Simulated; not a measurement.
The reference is CdO in the rock salt structure (space group Fm-3m, No. 225; a = 4.691 Å).

One thing is altered: every O is replaced by Te, then cell and atoms are relaxed.

Levels (PAW, earlier PAW set): PBEsol (420 eV, no SOC); r2SCAN (500 eV, no spin-orbit coupling).

The geometry is relaxed with PBEsol.

| Quantity | Value |
|---|---|
| PBEsol pressure | 0.0 GPa |

### Question
Predict the pressure from r2SCAN.

### Answer
The pressure goes from zero to 2.5 GPa.

Single points use the geometry relaxed with PBEsol. Their cutoffs differ, which shifts pressures a little. No phonon test of stability was made. All final runs are without spin polarisation. This is not the structure that CdTe has at room temperature and ambient pressure.
